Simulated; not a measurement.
Start of a relaxation of zinc blende AlP, (110) cell, strained to Ge (held in plane at the lattice of Ge) (the substrate's cell is 0.3 % off cubic on its mesh, so the two in-plane strains differ):

```xyz
4
Lattice="4.0776 0.0000 0.0000 0.0000 5.7506 0.0000 0.0000 0.0000 3.7768" Properties=species:S:1:pos:R:3 pbc="T T T"
Al     0.0000     0.0000     0.0000
P      2.0388     1.4377     0.0000
Al     2.0388     2.8753     1.8884
P      0.0000     4.3130     1.8884
```

Computed with PBE (plane waves to 420 eV, PAW). Scalar-relativistic, without spin–orbit coupling. Its k-point mesh 8×6×8, Fermi–Dirac width 0.01 eV.

Held fixed: cell quantities a, b, angles; free forces relaxed under 0.01 eV/Å.

What does it relax into, and how much energy is released?

The energy falls by 0.023 eV, and the end has space group Imm2, which the start had and the run cannot lower.

```xyz
4
Lattice="4.0776 0.0000 0.0000 0.0000 5.7506 0.0000 0.0000 0.0000 3.8085" Properties=species:S:1:pos:R:3 pbc="T T T"
Al     0.0000     0.0209     0.0000
P      2.0388     1.4168     0.0000
Al     2.0388     2.8962     1.9043
P      0.0000     4.2921     1.9043
```
